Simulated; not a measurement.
Base system: ZnCu₂SnS₄ (space group I-4, No. 82; a = 5.414 Å, c = 10.823 Å).

Structures relaxed with r2SCAN, PAW, 500 eV (spin-orbit coupling left out), earlier PAW set.

Base:

Simulated powder pattern, Mo Kα, λ = 0.71073 Å (kinematic, ideal powder, no thermal factors, no anomalous dispersion; the 10 strongest lines at most, above 2 %, up to 2θ = 40°):

```tsv
2θ (°)	I/Imax (%)	hkl
13.06	100	(112)
15.09	16	(200)
21.40	65	(204)
25.15	48	(116)
26.29	4.9	(224)
30.44	7.1	(400)
33.25	19	(316)
34.14	5.9	(420)
37.52	21	(228)
39.89	13	(336)
```

After one change:

Simulated powder pattern, Mo Kα, λ = 0.71073 Å (kinematic, ideal powder, no thermal factors, no anomalous dispersion; the 10 strongest lines at most, above 2 %, up to 2θ = 40°):

```json
[
 {"2θ (°)": "8.33", "I/Imax (%)": "19"},
 {"2θ (°)": "12.90", "I/Imax (%)": "100"},
 {"2θ (°)": "14.97", "I/Imax (%)": "17"},
 {"2θ (°)": "21.09", "I/Imax (%)": "39"},
 {"2θ (°)": "21.23", "I/Imax (%)": "19"},
 {"2θ (°)": "24.69", "I/Imax (%)": "17"},
 {"2θ (°)": "24.92", "I/Imax (%)": "34"},
 {"2θ (°)": "25.96", "I/Imax (%)": "8.7"},
 {"2θ (°)": "32.78", "I/Imax (%)": "13"},
 {"2θ (°)": "37.13", "I/Imax (%)": "12"}
]
```

Which change produced these results?
(A) Zn → Re
(B) Sn → Pd
(C) S → Cl

A, Zn → Re. Its volume per atom is 20.57 Å³ against 19.83 Å³, and its space group is I-4 (No. 82).

Stability against distortions was not tested. As relaxed here, Cu2ReSnS4, ZnCu2PdS4 and ZnCu2SnCl4 are hypothetical phases, not in the database extracts checked. No Hubbard U is applied. All final runs are without spin polarisation. An odd electron count without spin: Cu2ReSnS4. ZnCu2SnCl4 changed shape or symmetry markedly on relaxing and may have left the parent's structure type. Cu2ReSnS4 and ZnCu2PdS4 have a high density of states at the Fermi level and may be magnetic at this level.
